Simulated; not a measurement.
Magnetic orders in Co

Take Co in the hcp (Mg type) structure (space group P6_3/mmc, No. 194; a = 2.457 Å, c = 3.969 Å; ferromagnetic) as the base.

Each order is relaxed in cell and atoms; arrows give the starting signs on the magnetic atoms.

Computed with Kohn–Sham DFT with the PBEsol functional, run with PAW and 420 eV plane waves, spin-orbit coupling left out.

Notes on the quantities. energy relative to the base: σ→0; to 0.01 eV only: unlike meshes or grids.

| case | energy relative to the base | magnetic state | largest site moment | volume per atom |
|---|---|---|---|---|
| base | 0.00 eV/atom | ferromagnetic | 1.6 μB | 10.38 Å³ |
| ↑↓ start, q = (0, 0, 0), 2 atoms | 0.00 eV/atom | ferromagnetic | 1.6 μB | 10.38 Å³ |
| ↑↓↓↑ start, q = (0, 1/2, 0), 4 atoms | +0.17 eV/atom | non-magnetic | 0.0 μB | 9.91 Å³ |
| ↑↓↑↓ start, q = (0, 1/2, 1/2), 4 atoms | +0.17 eV/atom | non-magnetic | 0.0 μB | 9.91 Å³ |
| non-magnetic | +0.17 eV/atom | – | – | 9.91 Å³ |

The magnetic state is the one reached from the starting moments; the real material's order can differ, and small cells can't hold many antiferromagnetic ones. The k-mesh was thinned below the usual density for a cell of low symmetry. Stability against distortions was not tested. The ↑↓ start, q = (0, 0, 0), 2 atoms, did not keep its order and ended in the ferromagnetic state of the base. Starting moments died away for ↑↓↓↑ start, q = (0, 1/2, 0), 4 atoms and ↑↓↑↓ start, q = (0, 1/2, 1/2), 4 atoms; another magnetic solution may exist. The base started in P-3m1 and relaxed to P6_3/mmc at this level. Spin-polarised in the final run: ↑↓ start, q = (0, 0, 0), 2 atoms and base; the other runs are not.
